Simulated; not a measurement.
Band offset of GaP/ZnS (110) on GaP by the potential line-up, from a (110) superlattice of 7 layers of GaP and 7 of ZnS (both in the zinc blende type), in-plane lattice that of GaP; the cell holds Ga7P7Zn7S7. Offsets are the edge of ZnS less that of GaP.

Levels used, each named beside its values: PBE (plane waves to 420 eV, PAW); HSE06 (plane waves to 420 eV, PAW). Geometries and values that name no level are of the first. No spin–orbit coupling; PBE gaps are too small against experiment. Its k-point mesh 6×5×1, Fermi–Dirac width 0.01 eV. HSE06 ran on meshes of its own (5×4×5); its edges and gaps are taken over the mesh and over extra points off it, mostly where PBE has its edges.

```
quantity (eV)                                          GaP    ZnS
---------------------------------------------------  -----  -----
valence edge over the bulk's mean potential (HSE06)  2.932  1.386
conduction edge over the same (HSE06)                5.257  4.475
```

In the superlattice the mean electrostatic potential energy in ZnS lies +0.461 eV against that in GaP (PBE).

Question: Work out the offsets and the type of alignment.

Answer: Valence: 1.386 − (2.932) + (+0.461) = -1.09 eV. Conduction: 4.475 − (5.257) + (+0.461) = -0.32 eV. The junction is type II (staggered).
